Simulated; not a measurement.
The reference is CdSe in the wurtzite structure (space group P6_3mc, No. 186).

```
CELL_PARAMETERS angstrom
      4.33966     0.00000     0.00000
     -2.16983     3.75825     0.00000
      0.00000     0.00000     7.07826
ATOMIC_POSITIONS crystal
  Cd 0.66667 0.33333 0.00054
  Cd 0.33333 0.66667 0.50054
  Se 0.66667 0.33333 0.62466
  Se 0.33333 0.66667 0.12466
```

The values are results of plane-wave PAW DFT at the r2SCAN level (unnamed code 500 eV), scalar-relativistic without spin-orbit coupling, earlier PAW set, not measurements.

Base values:

- Lattice parameter a = 4.340 Å
- c/a ratio = 1.631

It is then changed as follows: As takes the place of Se on all its sites, then cell and atoms are relaxed.

Tabulated Pauling electronegativity and covalent radius: Se 2.55, 1.20 Å; As 2.18, 1.19 Å.

Estimate the effect on the lattice parameter a and c/a ratio.

The lattice parameter a shrinks by 0.400 Å to 3.940 Å; the c/a ratio increases by 0.381, from 1.631 to 2.012.

No phonon test of stability was made. As relaxed here, CdAs is a hypothetical phase, not in the database extracts checked. The final runs are not spin-polarised. The CdAs cell stretched markedly along c on relaxing, but kept the space group P6_3mc and four unlike neighbours around each atom.
